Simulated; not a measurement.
A calculation on TeO2 (Pbca, No. 61) returned cohesive energy 4.26 eV/atom, band gap 2.07 eV.

Problem. Which level of theory produced these numbers?
(A) LDA
(B) HSE06
(C) PBEsol
(D) r²SCAN

Solution. C, PBEsol

The others give: LDA 4.92 eV/atom, 2.01 eV; r²SCAN 3.71 eV/atom, 2.70 eV; HSE06 3.49 eV/atom, 3.60 eV.

Unless a cell is named, each level is at its own relaxed cell (HSE06 16.60, LDA 14.31, PBEsol 15.17, r²SCAN 15.93 Å³/atom).

Levels without +SOC have no spin–orbit coupling; where heavier elements are present it shifts gaps, mostly down, and can invert bands. Density-functional gaps are differences of (generalised) Kohn–Sham levels.

The program's density-functional and Hartree–Fock values are scalar-relativistic unless marked +SOC, with PAW data made under PBE.
